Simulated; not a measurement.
## Input and output of a self-consistent single point for Cr4Te3Se (P-6m2, 8 atoms in the cell) (unnamed code)

Computed with PBEsol, default PAW files made with PBE (plane waves; the unnamed code).

The input file:

Unnamed-code input:
```yaml
crystal:
  lattice:
    - [4.046950, 0.000000, 0.000000]
    - [-2.023475, 3.504762, 0.000000]
    - [0.000000, 0.000000, 12.583970]
  atoms:
    - { symbol: Cr, position: [0.000000, 0.000000, 0.118840], spin: 3.0 }
    - { symbol: Cr, position: [0.000000, 0.000000, 0.881160], spin: 3.0 }
    - { symbol: Cr, position: [0.000000, 0.000000, 0.625670], spin: 3.0 }
    - { symbol: Cr, position: [0.000000, 0.000000, 0.374330], spin: 3.0 }
    - { symbol: Te, position: [0.666667, 0.333333, 0.500000] }
    - { symbol: Te, position: [0.333333, 0.666667, 0.247730] }
    - { symbol: Te, position: [0.333333, 0.666667, 0.752270] }
    - { symbol: Se, position: [0.666667, 0.333333, 0.000000] }
kpoints:
  mp_grid: { grid: [9, 9, 3] }
hamiltonian:
  xc: pbesol
  pseudopotentials: { kind: paw }
magnetization:
  spin_polarized: true
scf:
  occupations: { method: fermi_dirac, width: 0.1 }
output:
  forces: true
  eigenvalues: true
  stress: true
```

Log, with long lists cut:

```
WARN the atoms were moved onto the symmetric positions of the space group found under crystal.symmetry.tolerance 1.0e-5 (fractional …
WARN basis.ecutwfc = 420 eV, the default
WARN dft: RAYON_NUM_THREADS=1 ignored (pool sized by the plan → 1); use --threads N
Pseudopotentials: kind: paw
Pseudopotential: Cr, paw, valence charge 14
Pseudopotential: Te, paw, valence charge 16
Pseudopotential: Se, paw, valence charge 16
Crystal: 8 atoms, lattice volume = 178.486 Å³
Basis set: ecut = 420 eV, 3511 PW (Γ), exchange–correlation on 60×60×180 points (8 copies of the dense FFT grid, shifted against one another)
Bands: 80, of which v1, the nominal top of the filled ones, is band 60 counted from 1 (59 counted from 0)
Symmetry: 12 space group operations
Space group: P-6m2 (ITA 187), of the structure as read, at distance tolerance 5.6e-5 Å
Magnetic group: BNS 187.209 (UNI 1439), of the structure as read, at distance tolerance 5.6e-5 Å
k-points: 24 of 243 (time reversal used)
PAW frozen core: Cr, regenerated for the run's functional, and the local potential with it
PAW frozen core: Te, regenerated for the run's functional, and the local potential with it
PAW frozen core: Se, regenerated for the run's functional, and the local potential with it
Initial density: superposition of atomic densities (chi_scale 0.1, normalization cell, long waves 92 % of neutral atoms (reshape's long-wave potential 1.92 eV rms, cloud 2.59 Å wide))
Starting moments: Σ|m| = 12 μB on 4 of 8 sites
Initial wavefunctions: pseudopotential atomic-orbital guess
Eigensolver: davidson
Functional: x = pbesol(κ = 0.804, μ = 0.12345679012345678), c = pbesol(β = 0.046)
SCF iter   1: F=—  HF=-39527.162908 eV  |F-HF|=—  |Δ(HF+E_count)|=         —  Δρ=5.20e-2 (↑2.35e-2 ↓5.20e-2)  dr2=1.64e1  dr2_m=1.42e0  M=13.969 μB ∫|m|=14.467 μB  β_m=0.30  ethr=3.10e-3  ⟨swp⟩=6.6  Hψ=14226  notcnv=0  defer=9
Mixer restart at iter 1: flushing history
all-band conjugate gradients solve this SCF's bands
preconditioner: auto → Kerker (q_TF=auto, 2.554 Å⁻¹)
spin=Collinear: Kerker preconditioning applied to the charge; magnetization (m = ρ↑ − ρ↓) channel mixes plain (no charge-response kernel on spin).
SCF iter   2: F=—  HF=-39526.363456 eV  |F-HF|=—  |Δ(HF+E_count)|=   7.99e-1  Δρ=4.11e-2 (↑2.73e-2 ↓4.11e-2)  dr2=8.63e0  dr2_m=1.59e0  M=14.538 μB ∫|m|=15.171 μB  β_m=0.62  ethr=3.10e-3  ⟨swp⟩=2.0  Hψ=5514  notcnv=0  defer=147
   [... lines left out ...]
SCF iter  13: F=—  HF=-39525.202514 eV  |F-HF|=—  |Δ(HF+E_count)|=   3.68e-7  Δρ=9.10e-6 (↑9.10e-6 ↓4.21e-6)  dr2=5.97e-7  dr2_m=1.44e-8  M=15.424 μB ∫|m|=16.333 μB  β_m=0.97  ethr=9.62e-9  ⟨swp⟩=1.5  Hψ=4072  notcnv=0  defer=166
SCF iter  14: F=—  HF=-39525.202514 eV  |F-HF|=—  |Δ(HF+E_count)|=   1.04e-7  Δρ=6.56e-6 (↑6.56e-6 ↓2.07e-6)  dr2=2.00e-7  dr2_m=1.30e-8  M=15.424 μB ∫|m|=16.333 μB  β_m=0.99  ethr=4.98e-10  ⟨swp⟩=2.3  Hψ=5167  notcnv=0  defer=166
SCF iter  15: F=—  HF=-39525.202514 eV  |F-HF|=—  |Δ(HF+E_count)|=   1.01e-8  Δρ=3.75e-6 (↑3.75e-6 ↓1.22e-6)  dr2=3.41e-8  dr2_m=6.31e-9  M=15.425 μB ∫|m|=16.333 μB  β_m=0.88  ethr=1.66e-10  ⟨swp⟩=2.0  Hψ=6218  notcnv=0  defer=166
SCF iter  16: F=-39525.202514 eV  HF=-39525.202514 eV  |F-HF|=4.53e-8  |Δ(HF+E_count)|=   6.42e-9  Δρ=2.78e-6 (↑2.78e-6 ↓7.74e-7)  dr2=4.79e-8  dr2_m=1.89e-9  M=15.425 μB ∫|m|=16.333 μB  ethr=2.85e-11  ⟨swp⟩=9.7  Hψ=14687  notcnv=0
SCF 1 converged in 16 iterations: F = -39525.202514 eV  dr2 = 4.79e-8
WARN: an SCF from antiferromagnetic starting moments (-3.68, 3.68, -3.55, 3.55, 0.00, 0.00, 0.00, 0.00 Bohr magnetons, atom by atom) was not made, by what the …
SCF converged after 16 iterations
Magnetization: 15.4245 μB (67.7123 up, 52.2877 down)
Absolute magnetization: 16.3392 μB (∫|ρ↑−ρ↓|, with the PAW one-centre terms)
Spin contamination: 0.3267 ħ² per cell (⟨S²⟩ above its minimum at these occupations)
Per-site moments (μB) at R_I (Å): [(3.628242681074241, 1.1443233488661577), (3.6282426810742407, 1.1443233488661575), (3.5298662048499674, 1.1638190111094922), (3.5298662048499634, 1.1638190111094924), (-0.08636200626423318, 1.1638190111094922), [...]
Free energy (F): -39525.202514 eV
Harris-Foulkes:  -39525.202514 eV  (|F-HF|=4.53e-8)
Internal energy: -39525.047892 eV  (E = F + TS)
E sigma→0 (E₀):  -39525.125203 eV
Entropy (-TS):   -0.154622 eV (-19.328 meV/atom)
Fermi energy:    11.704345 eV
--- Per-component energies (eV) ---
  E_band       = -1993.575137
  E_kinetic    = 2029.621753
  E_local      = -12256.170287  (includes V_loc(G=0)·N_el)
  E_nonlocal   = -1165.904620
  E_hartree    = 6210.715934
  E_xc         = -1019.473652
  E_vxc        = -1109.782027  (∫ρ·V_xc dr)
  E_paw        = -20314.679995  (= ΣΔE_a)
  E_vpaw       = -1912.773698  (= ΣTr[D̂ρ^β])
  E_aug_tail   = 0.000317  (compensation charges beyond the density's cutoff)
  E_ewald      = -13011.930238
  E_core_change = 2.772894  (= ΣΔE_core)
  E_smearing   = -0.154622  (= −TS)
  E_closure    = -0.000000  (closes the sum)
   [... lines left out ...]
  max |Σ_I F_I| component: 1.21e-17 eV/Å
--- Stress (GPa, compression-positive) ---
       -3.953438       0.000000       0.000000
        0.000000      -3.953438      -0.000000
        0.000000      -0.000000      -4.232427
  P = ⅓ Tr σ = -4.0464 GPa (-40.464 kbar)
  The stress holds the Pulay correction. Without it, at fixed plane waves, as pw.x and ABINIT print it: P = -4.0820 GPa
--- Band table (eV; the first three rows and the last of 48) ---
  k-point 0 ↑: bands = ["-60.9790", "-60.9770", "-60.9473", "-60.9431", "-36.5231", "-36.5231", "-36.5141", "-36.5141", "-36.5070", "-32.4949", "-32.4936", "-32.4936", "-32.4910", "-32.4910", "-32.4687", "-32.4642", "-32.4513", "-32.4513", [...]
  k-point 1 ↑: bands = ["-60.9790", "-60.9770", "-60.9473", "-60.9431", "-36.5231", "-36.5231", "-36.5141", "-36.5141", "-36.5070", "-32.4936", "-32.4936", "-32.4920", "-32.4910", "-32.4910", "-32.4787", "-32.4561", "-32.4513", "-32.4513", [...]
  k-point 2 ↑: bands = ["-60.9789", "-60.9769", "-60.9473", "-60.9431", "-36.5231", "-36.5230", "-36.5141", "-36.5141", "-36.5070", "-32.4949", "-32.4940", "-32.4937", "-32.4914", "-32.4911", "-32.4687", "-32.4642", "-32.4518", "-32.4514", [...]
  k-point 23 ↓: bands = ["-57.4521", "-57.4498", "-57.2874", "-57.2827", "-36.5354", "-36.5354", "-36.5248", "-36.5247", "-36.5190", "-29.0373", "-29.0062", "-28.9977", "-28.9968", "-28.9950", "-28.9940", "-28.8764", "-28.8286", "-28.8275", [...]
```

The run converged in 16 iterations.

The starting cell comes from a database of computed structures (which also holds hypothetical and non-ambient phases and stackings), without a prior relaxation at this level. Spin-orbit coupling is off. The magnetic order is the one reached from the typed start; others were not searched systematically. The program warned that, by what it read of turns of the moments, another magnetic order lies lower. With a pressure of about -4 GPa the cell is away from its equilibrium volume at this level. The unnamed code's pressure includes its estimate of the finite-basis (Pulay) stress.

Cost on one core of a shared machine: roughly 50 s.
